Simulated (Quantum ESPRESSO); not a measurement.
## Several settings converged on the (001) slab of SrTe (cut from a parent of space group no. 225; 4 atoms in the cell)

```
SrTe
1.0
    4.72346     0.00000     0.00000
    0.00000     4.72346     0.00000
    0.00000     0.00000    17.33999
Sr Te
2 2
Cartesian
  0.00000   0.00000  10.33999
 -2.36173   2.36173   7.00000
 -2.36173   2.36173  10.33999
  0.00000   0.00000   7.00000
```

Base method: PBE, GBRV 1.5 ultrasoft (PBE) pseudopotentials (plane waves; Quantum ESPRESSO).

Base settings: ecutwfc = 40 Ry; ecutrho = 200 Ry; occupations = smearing; smearing = fd; degauss = 0.0036749 Ry; mixing_mode = local-TF; potentials = {Sr: sr_pbe_v1.uspp.F.UPF, Te: te_pbe_v1.uspp.F.UPF}; K_POINTS = automatic 3 3 1 0 0 0; conv_thr = 1e-09 Ry; mixing_beta = 0.2.

The count of work is k-points × plane waves × bands × iterations; it is no time. Core times come from one kind of shared machine, to one figure; runs under 30 s give none.

**The vacuum**

The mesh stays at the base's, so the ladder's end is converged at best in this setting alone.

Only quantities that move along the ladder and can be compared are tabulated.

| vacuum between outermost atoms (Å) | free energy less the last step's (meV/atom) | largest difference of a force vector from the last step's (eV/Å) | gap on the mesh (eV) | count of work / last | core time / last (rough) |
|---|---|---|---|---|---|
| 3.0 | 375.50 | 1.237 | 1.439 | 0.089 | 0.1 |
| 5.0 | 19.86 | 0.081 | 1.961 | 0.13 | 0.2 |
| 7.0 | 3.35 | 0.010 | 2.037 | 0.15 | 0.2 |
| 14.0 | -0.01 | 0.001 | 2.044 | 0.33 | 0.3 |
| 30.0 | 0.00 | 0.000 | 2.044 | 1.0 | 1 |

Smallest vacuum between outermost atoms (Å) that holds the forces within 0.02 eV/Å of the last step, with all finer ones: 7.0, at 0.15 of the last step's count of work and about 0.2 of the last step's time; the step before is off by 0.081 eV/Å.

Smallest vacuum between outermost atoms (Å) that holds the gap on the mesh within 0.01 eV of the last step, with all finer ones: 7.0, at 0.15 of the last step's count of work and about 0.2 of the last step's time; the step before is off by 0.082 eV.

Smallest vacuum between outermost atoms (Å) that holds the free energy within 0.5 meV/atom of the last step, with all finer ones: 14.0, at 0.33 of the last step's count of work and about 0.3 of the last step's time; the step before is off by 3.3 meV/atom.

**The plane-wave cutoff**

Moved along: ecutrho.

The mesh stays at the base's, so the ladder's end is converged at best in this setting alone.

Only quantities that move along the ladder and can be compared are tabulated.

```csv
ecutwfc,free energy less the last step's (meV/atom),count of work / last,core time / last (rough)
20 Ry,23.09,0.12,0.2
28 Ry,3.51,0.22,0.2
40 Ry,0.71,0.34,0.2
80 Ry,0.00,1.0,1
```

Coarsest ecutwfc that holds the free energy within 2 meV/atom of the last step, with all finer ones: 40 Ry, at 0.34 of the last step's count of work and about 0.2 of the last step's time; the step before is off by 3.5 meV/atom.

On the base run: the starting cell has typed, rounded lattice constants, without a prior relaxation at this level. The slab is cut from that crystal, and its faces are unrelaxed. Its lattice was rescaled by up to half a per cent. Spin-orbit coupling is off. Spin polarisation is off, though cut faces can carry moments; a gap of a slab can lie between surface states.
